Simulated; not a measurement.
A geometry from early in the relaxation of the (111)A surface of zinc-blende BP, B-terminated, 2x2 with 2 H on 4 top atoms (bottom of the slab: 3 H on 4 bottom sites).

Host crystal: zinc-blende BP, with a band gap (PBE, scalar-relativistic without spin-orbit coupling).

```yaml
crystal:
  lattice:
    - [6.43241, 0.00000, 0.00000]
    - [-3.21621, 5.57063, 0.00000]
    - [0.00000, 0.00000, 30.00000]
  atoms:
    - { symbol: P, position: [0.00000, 0.00000, 0.31782] }
    - { symbol: P, position: [0.50000, 0.00000, 0.31782] }
    - { symbol: P, position: [0.00000, 0.50000, 0.31782] }
    - { symbol: P, position: [0.50000, 0.50000, 0.31782] }
    - { symbol: B, position: [0.33333, 0.16667, 0.33971] }
    - { symbol: B, position: [0.83333, 0.16667, 0.33971] }
    - { symbol: B, position: [0.33333, 0.66667, 0.33971] }
    - { symbol: B, position: [0.83333, 0.66667, 0.33971] }
    - { symbol: P, position: [0.33333, 0.16667, 0.40536] }
    - { symbol: P, position: [0.83333, 0.16667, 0.40536] }
    - { symbol: P, position: [0.33333, 0.66667, 0.40536] }
    - { symbol: P, position: [0.83333, 0.66667, 0.40536] }
    - { symbol: B, position: [0.16667, 0.33333, 0.42724] }
    - { symbol: B, position: [0.66667, 0.33333, 0.42724] }
    - { symbol: B, position: [0.16667, 0.83333, 0.42724] }
    - { symbol: B, position: [0.66667, 0.83333, 0.42724] }
    - { symbol: P, position: [0.16667, 0.33333, 0.49289] }
    - { symbol: P, position: [0.66667, 0.33333, 0.49289] }
    - { symbol: P, position: [0.16667, 0.83333, 0.49289] }
    - { symbol: P, position: [0.66667, 0.83333, 0.49289] }
    - { symbol: B, position: [0.00000, 0.00000, 0.51477] }
    - { symbol: B, position: [0.50000, 0.00000, 0.51477] }
    - { symbol: B, position: [0.00000, 0.50000, 0.51477] }
    - { symbol: B, position: [0.50000, 0.50000, 0.51477] }
    - { symbol: P, position: [0.00000, 0.00000, 0.58043] }
    - { symbol: P, position: [0.50000, 0.00000, 0.58043] }
    - { symbol: P, position: [0.00000, 0.50000, 0.58043] }
    - { symbol: P, position: [0.50000, 0.50000, 0.58043] }
    - { symbol: B, position: [0.33333, 0.16667, 0.60231] }
    - { symbol: B, position: [0.83333, 0.16667, 0.60231] }
    - { symbol: B, position: [0.33333, 0.66667, 0.60231] }
    - { symbol: B, position: [0.83333, 0.66667, 0.60231] }
    - { symbol: P, position: [0.33333, 0.16667, 0.66796] }
    - { symbol: P, position: [0.83333, 0.16667, 0.66796] }
    - { symbol: P, position: [0.33333, 0.66667, 0.66796] }
    - { symbol: P, position: [0.83333, 0.66667, 0.66796] }
    - { symbol: B, position: [0.16667, 0.33333, 0.68984] }
    - { symbol: B, position: [0.66667, 0.33333, 0.68984] }
    - { symbol: B, position: [0.16667, 0.83333, 0.68984] }
    - { symbol: B, position: [0.66667, 0.83333, 0.68984] }
    - { symbol: H, position: [0.00000, 0.00000, 0.26982] }
    - { symbol: H, position: [0.50000, 0.00000, 0.26982] }
    - { symbol: H, position: [0.00000, 0.50000, 0.26982] }
    - { symbol: H, position: [0.16667, 0.33333, 0.73018] }
    - { symbol: H, position: [0.66667, 0.33333, 0.73018] }
```

Set-up: 45 atoms, 13.8 Å thick at the start with caps and adatoms (thin: gaps and levels are the slab's own); mesh 4x4x1; 0.025 eV smearing; dipole correction on; one frame; symmetry of the start imposed; spin-polarised, no spin-orbit, no U.

Which of the free atoms feel forces over three tenths of the largest in PBE, and what are they? Held atoms (counted from 1): 9, 10, 11, 12, 13, 14, 15, 16.



```tsv
atom	Fx (eV/Å)	Fy	Fz
B40	0.00	0.01	-2.60
B39	0.00	0.01	-2.59
P35	0.00	0.02	2.11
P36	0.00	0.02	2.11
P34	0.00	0.03	1.18
P33	0.00	0.03	1.17
P4	0.00	0.00	-0.99
B6	0.00	0.00	-0.80
```
